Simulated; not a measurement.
We look at the formation energy of Y3Si5 (P-62m) from the elements. Reaction: 3 Y (hcp) + 5 Si (diamond) → Y3Si5 (P-62m). The sign is products less reactants. The value is per atom of the solid.

Y3Si5 (P-62m), 8 atoms in the cell; this is a structure built by hand that this text hasn't matched to a measured one, k-point mesh 8×6×6 on the run's own vectors.
```yaml
crystal:
  lattice:
    - [0.00000, 0.00000, 4.18596]
    - [6.59085, 0.00000, 0.00000]
    - [-3.29543, 5.70785, 0.00000]
  atoms:
    - { symbol: Y, position: [0.00000, 0.64782, 0.64782] }
    - { symbol: Si, position: [0.50000, 0.00000, 0.72938] }
    - { symbol: Y, position: [0.00000, 0.00000, 0.35218] }
    - { symbol: Si, position: [0.50000, 0.33333, 0.66667] }
    - { symbol: Si, position: [0.50000, 0.27062, 0.27062] }
    - { symbol: Y, position: [0.00000, 0.35218, 0.00000] }
    - { symbol: Si, position: [0.50000, 0.66667, 0.33333] }
    - { symbol: Si, position: [0.50000, 0.72938, 0.00000] }
```

Y (hcp, P6₃/mmc), 2 atoms in the cell, k-point mesh 24×24×10 on the run's own vectors. Conventional cell: a = b = 3.6524 Å, c = 5.7001 Å, α = β = 90.00°, γ = 120.00°.

Si (diamond, Fd-3m), 2 atoms in the cell, k-point mesh 10×10×10 on the run's own vectors. Conventional cell: a = b = c = 5.4697 Å, α = β = γ = 90.00°.

All numbers come from an electronic-structure code, plane waves with PAW, its PAW set soft_1, cutoff 420 eV. The structures are at rest with PBE. Neutral cells; Fermi-Dirac smearing of at most 0.10 eV in the solids, energies taken to zero width. A dispersion term (D3(BJ), or D4 for r2SCAN) was computed beside these levels and is taken off wherever the name lacks it. Space groups of crystals are read within 0.01 Å. Static lattices, no vibrational contributions. No structure search was made; lower ones may exist.

Q: Give the value at the level PBE.

A: -0.69 eV/atom, for 3 Y (hcp) + 5 Si (diamond) → Y3Si5 (P-62m).
